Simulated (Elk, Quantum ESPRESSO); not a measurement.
**One structure in several programs: TmCu4Ag (F-43m, 6 atoms in the cell)**

Self-consistent single point.

```
TmCu4Ag
1.0
    0.00000     3.51387     3.51387
    3.51387     0.00000     3.51387
    3.51387     3.51387     0.00000
Tm Cu Ag
1 4 1
Direct
  0.75000   0.75000   0.75000
  0.37435   0.37435   0.37435
  0.87695   0.37435   0.37435
  0.37435   0.37435   0.87695
  0.37435   0.87695   0.37435
  0.00000   0.00000   0.00000
```
Moments meant for the start (each program seeds them in its own way; μB, in the order of the atoms Tm Cu Cu Cu Cu Ag): 2.0 0.0 0.0 0.0 0.0 0.0.

All programs got the same cell, k-point mesh and kind of occupations, and the same starting moments (in Quantum ESPRESSO's words: occupations = smearing; smearing = fd; degauss = 0.0073499 Ry; nspin = 2; K_POINTS = automatic 5 5 5 0 0 0); potentials, basis and cutoffs are each program's usual ones.

| code | model | size of the net moment (μB/atom) | k-points | cutoff |
|---|---|---|---|---|
| Quantum ESPRESSO | PBEsol, SSSP 1.1.2 efficiency (PBE) pseudopotentials | 0.01 | 10 | 60 Ry |
| Elk | PBEsol, all-electron FP-LAPW, Elk's shipped species files, LAPW+lo basis | 0.22 | 14 | rgkmax 7.5 |

The spread over the programs that give each value: size of the net moment within 0.21 μB/atom.

The starting cell comes from a database of computed structures (which also holds hypothetical and non-ambient phases and stackings), without a prior relaxation at this level. On Quantum ESPRESSO's run: Spin-orbit coupling is off. The f electrons are in the valence without U or exact exchange, which can misplace them near the Fermi level. Spin-orbit terms, which matter for f shells, are left out.

Problem. Why do the programs differ, and what cannot be compared?

Solution. The runs ended in different magnetic states: Quantum ESPRESSO's lost its starting moment, while Elk's kept about 1.4 μB on Tm. The gap in net moment is thus one between two states, and does not measure how well the potentials or basis sets agree. Which state is lower was not tested within either program. The zero of total energies and Fermi levels follows the potentials and each program's conventions, so they are not compared here. Elk treats all electrons, but the usual bases taken here (sphere radii, linearisation, local orbitals, empty states) were not tested for convergence, so the values are no reference for the others. Site moments depend on each program's spheres or projections; the total moment of the cell does not. The programs reduce the same mesh by symmetry to different extents, which changes the work and not the result.

Left out of this page: unnamed code (with a known weakness of the program).
